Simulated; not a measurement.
Consider ZnO in the wurtzite structure (space group P6_3mc, No. 186; a = 3.280 Å, c = 5.294 Å). Axes: x lies along a and z along c of the hexagonal cell.

The values are results of PBE (plane waves to 420 eV, PAW, without spin-orbit coupling), earlier PAW set, not measurements.

Free-standing slabs (4 atom(s) a layer) normal to the y axis with 15 Å of vacuum; in-plane cell held at bulk.

One change was made to it. Results:

The band gap grows by 0.30 eV, from 0.74 eV to 1.04 eV; the valence-band top at Γ (three highest levels, from the VBM) goes from 0.00, 0.00, -0.08 eV to 0.00, -0.11, -0.29 eV; the gap character is direct at Γ.

Question: Name the change that was made.
A) 4 layers
B) 3 layers
C) 2 layers
D) 1 layer

Answer: B, 3 layers. For comparison, the band gap in the other runs: 2 layers gives 1.31 eV; 4 layers gives 0.91 eV; 1 layer gives 1.77 eV.

Stability against distortions was not tested. k-point labels follow each cell's own Brillouin zone.

The program is a first-principles code.
